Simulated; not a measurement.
For LiAlO2 (R-3m, No. 166, 4 atoms in the cell; start mp-8001; the layered α phase, a known polymorph; the γ phase has another space group), PBE (PAW) gives:

| Property | Result |
|---|---|
| lattice constant a | 2.825 Å |
| c axis length | 14.348 Å |
| bulk modulus B0 | 136 GPa |
| cohesive energy | 5.53 eV/atom |

Task: What does r²SCAN (PAW) give for the same quantities?

Result: 
- lattice constant a: 2.796 Å (decreases by 1.0 %)
- lattice parameter c: 14.157 Å (drops by 1.3 %)
- bulk modulus: 150 GPa (increases by 10 %)
- cohesive energy: 5.69 eV/atom (grows by 0.16 eV/atom)

Changes are worked out from the printed values.

Unless a cell is named, each level is at its own relaxed cell (PBE 8.26, r²SCAN 7.99 Å³/atom).

Caveats: the bulk modulus is −V dP/dV from two relaxed cells at ±2 % in volume (PBE, r²SCAN); the relaxation could not lower the start's symmetry, so the cell can be a saddle point above a distorted one (PBE, r²SCAN). The program's density-functional and Hartree–Fock values are scalar-relativistic unless marked +SOC, with PAW data made under PBE.

A start named mp-… is a Materials Project structure.
